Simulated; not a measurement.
Starting geometry of a relaxation of a model of amorphous In₂₄O₃₉W, as a machine-learned potential (CHGNet) left it. It is a model cell: composition and starting density were chosen by hand, and all elements were melted together.

```yaml
crystal:
  lattice:
    - [9.67885, 0.00000, 0.00000]
    - [0.00000, 9.67885, 0.00000]
    - [0.00000, 0.00000, 9.67885]
  atoms:
    - { symbol: In, position: [0.91438, 0.09187, 0.66736] }
    - { symbol: In, position: [0.16362, 0.30216, 0.39167] }
    - { symbol: In, position: [0.88253, 0.11860, 0.31107] }
    - { symbol: In, position: [0.55193, 0.79961, 0.71490] }
    - { symbol: In, position: [0.56503, 0.27919, 0.17727] }
    - { symbol: In, position: [0.59493, 0.57415, 0.43199] }
    - { symbol: In, position: [0.89862, 0.45287, 0.54688] }
    - { symbol: In, position: [0.27216, 0.21677, 0.02608] }
    - { symbol: In, position: [0.29557, 0.61481, 0.90005] }
    - { symbol: In, position: [0.58594, 0.95335, 0.39007] }
    - { symbol: In, position: [0.80585, 0.92229, 0.03293] }
    - { symbol: In, position: [0.32777, 0.55565, 0.22953] }
    - { symbol: In, position: [0.88482, 0.79333, 0.43108] }
    - { symbol: In, position: [0.53757, 0.10742, 0.80473] }
    - { symbol: In, position: [0.18004, 0.64288, 0.54200] }
    - { symbol: In, position: [0.63374, 0.44379, 0.77073] }
    - { symbol: In, position: [0.98718, 0.58092, 0.18131] }
    - { symbol: In, position: [0.91064, 0.68207, 0.81480] }
    - { symbol: In, position: [0.65044, 0.61975, 0.06752] }
    - { symbol: In, position: [0.15181, 0.89805, 0.22298] }
    - { symbol: In, position: [0.16978, 0.92756, 0.83135] }
    - { symbol: In, position: [0.27840, 0.33735, 0.71273] }
    - { symbol: In, position: [0.27931, 0.01690, 0.49922] }
    - { symbol: In, position: [0.45321, 0.90476, 0.05631] }
    - { symbol: O, position: [0.83631, 0.59129, 0.34491] }
    - { symbol: O, position: [0.10810, 0.11147, 0.30104] }
    - { symbol: O, position: [0.33272, 0.32807, 0.20813] }
    - { symbol: O, position: [0.12557, 0.43927, 0.59590] }
    - { symbol: O, position: [0.81935, 0.14861, 0.06807] }
    - { symbol: O, position: [0.64632, 0.76950, 0.50671] }
    - { symbol: O, position: [0.00222, 0.20101, 0.84786] }
    - { symbol: O, position: [0.96309, 0.38882, 0.07570] }
    - { symbol: O, position: [0.32343, 0.14758, 0.81332] }
    - { symbol: O, position: [0.85820, 0.68437, 0.03482] }
    - { symbol: O, position: [0.16990, 0.69116, 0.11747] }
    - { symbol: O, position: [0.73150, 0.21066, 0.78220] }
    - { symbol: O, position: [0.37329, 0.94371, 0.31135] }
    - { symbol: O, position: [0.37297, 0.82991, 0.84876] }
    - { symbol: O, position: [0.67995, 0.42630, 0.56006] }
    - { symbol: O, position: [0.11893, 0.01366, 0.64242] }
    - { symbol: O, position: [0.93184, 0.66224, 0.59946] }
    - { symbol: O, position: [0.32205, 0.23325, 0.52024] }
    - { symbol: O, position: [0.94427, 0.25005, 0.48676] }
    - { symbol: O, position: [0.67582, 0.39156, 0.99353] }
    - { symbol: O, position: [0.12839, 0.50709, 0.33080] }
    - { symbol: O, position: [0.37858, 0.62029, 0.43256] }
    - { symbol: O, position: [0.22846, 0.40439, 0.92289] }
    - { symbol: O, position: [0.92277, 0.90945, 0.22455] }
    - { symbol: O, position: [0.56968, 0.49119, 0.23543] }
    - { symbol: O, position: [0.62804, 0.93096, 0.89247] }
    - { symbol: O, position: [0.48509, 0.13379, 0.03829] }
    - { symbol: O, position: [0.63409, 0.84477, 0.17402] }
    - { symbol: O, position: [0.67338, 0.65591, 0.82700] }
    - { symbol: O, position: [0.43577, 0.66338, 0.06317] }
    - { symbol: O, position: [0.42564, 0.50860, 0.74125] }
    - { symbol: O, position: [0.81824, 0.99032, 0.49560] }
    - { symbol: O, position: [0.11772, 0.81692, 0.42689] }
    - { symbol: O, position: [0.49158, 0.98723, 0.60464] }
    - { symbol: O, position: [0.22493, 0.99291, 0.03827] }
    - { symbol: O, position: [0.93353, 0.90972, 0.84581] }
    - { symbol: O, position: [0.87127, 0.44929, 0.80238] }
    - { symbol: O, position: [0.13786, 0.70172, 0.77538] }
    - { symbol: O, position: [0.66018, 0.14992, 0.32085] }
    - { symbol: W, position: [0.86717, 0.29709, 0.94174] }
```

These are PBE, scalar-relativistic without spin-orbit coupling (plane waves to 420 eV, PAW) values and carry that method's errors. Sampling: the zone centre alone; Fermi-Dirac width 0.02 eV; no spin polarisation. The cell may change its volume, not its shape.

Cut-offs for bonds: In-In 3.12 Å, In-O 2.68 Å, In-W 3.08 Å, O-O 1.58 Å, O-W 2.51 Å, W-W 3.04 Å. Two cations that share two anions don't count as bonded, nor two that share one unless they lie closer than In-In 3.04 Å, In-W 3.00 Å, W-W 2.95 Å.

Q: What does the relaxation do?

A: The energy falls by 12 meV/atom in 22 steps, and the largest force component goes from 0.85 to 0.018 eV/Å. The run converged. The volume changes by +1.7 %, to 922.3 Å³ (the energy change holds a step of up to some meV/atom where a fresh plane-wave basis is taken at the new cell). Stress components of up to 0.8 GPa stay. Mean coordination at one set of cut-offs (metal atoms count anions alone where O, N, F or Cl are present): In 5.71 to 5.33, O 3.67 to 3.44, W 6.00 to 6.00.

Q: How do the atoms move (Å, apart from the cell's own change and a common shift)?

A: 
| atom | dx | dy | dz |
|---|---|---|---|
| O62 | -0.28 | -0.17 | 1.00 |
| In23 | 0.22 | 0.18 | 0.74 |
| In15 | 0.26 | -0.05 | -0.62 |
| O37 | -0.29 | 0.22 | 0.57 |
| O26 | -0.28 | 0.13 | -0.56 |
| O28 | 0.08 | 0.56 | 0.21 |
| In21 | -0.22 | -0.34 | 0.33 |
| O35 | 0.04 | 0.27 | 0.44 |
| In1 | 0.00 | -0.23 | 0.42 |
| In2 | 0.07 | -0.18 | -0.43 |
| O43 | 0.28 | 0.26 | -0.21 |
| O38 | -0.09 | -0.18 | -0.38 |
| O33 | 0.26 | 0.11 | -0.31 |
| O46 | 0.24 | -0.03 | -0.34 |
| O40 | 0.02 | -0.12 | 0.40 |
| O41 | -0.32 | 0.08 | 0.23 |
| In9 | 0.08 | -0.16 | -0.36 |
| O52 | -0.33 | 0.14 | 0.00 |
| O56 | 0.18 | 0.11 | 0.29 |
| In24 | -0.06 | -0.14 | -0.32 |
| In20 | 0.03 | 0.20 | 0.28 |
| In19 | -0.08 | -0.24 | -0.22 |
| O48 | -0.23 | 0.04 | 0.23 |
| In6 | 0.25 | 0.00 | -0.21 |
| In3 | -0.07 | 0.04 | 0.31 |
| O29 | -0.28 | 0.14 | -0.03 |
| In11 | -0.18 | 0.01 | 0.25 |
| O31 | 0.02 | 0.00 | 0.30 |
| O60 | -0.14 | 0.00 | 0.27 |
| O55 | 0.08 | -0.10 | -0.27 |
| In12 | 0.09 | -0.12 | -0.25 |
| O44 | -0.15 | -0.09 | -0.23 |
| In8 | 0.10 | -0.09 | -0.25 |
| O54 | -0.05 | -0.12 | -0.25 |
| In10 | -0.26 | -0.01 | -0.11 |
| O45 | 0.15 | -0.13 | -0.19 |
| O32 | -0.18 | 0.17 | 0.07 |
| O34 | -0.21 | 0.05 | 0.14 |
| O58 | 0.24 | 0.07 | 0.06 |
| O27 | 0.10 | -0.10 | -0.21 |
| O42 | -0.22 | 0.07 | -0.11 |
| In7 | 0.19 | 0.14 | -0.02 |
| In16 | 0.09 | -0.05 | -0.22 |
| O39 | 0.19 | 0.03 | -0.15 |
| O49 | 0.14 | -0.12 | -0.14 |
| In13 | -0.04 | 0.08 | 0.22 |
| In5 | 0.11 | -0.16 | -0.13 |
| In17 | 0.04 | 0.22 | 0.04 |
| In18 | -0.12 | -0.08 | 0.18 |
| In22 | -0.05 | 0.10 | -0.20 |
| In14 | 0.21 | 0.04 | 0.02 |
| O57 | -0.15 | -0.01 | 0.16 |
| O25 | 0.17 | 0.08 | 0.10 |
| O47 | 0.05 | -0.09 | -0.16 |
| O59 | 0.17 | -0.07 | 0.00 |
| O51 | 0.03 | -0.09 | -0.15 |
| O36 | 0.15 | -0.03 | -0.07 |
| O30 | -0.04 | 0.06 | -0.15 |
| In4 | 0.13 | 0.01 | -0.10 |
| O53 | -0.08 | -0.09 | -0.06 |
| O50 | -0.02 | -0.11 | -0.05 |
| W64 | 0.00 | 0.06 | 0.10 |
| O63 | -0.04 | -0.08 | 0.03 |
| O61 | -0.01 | -0.05 | 0.08 |
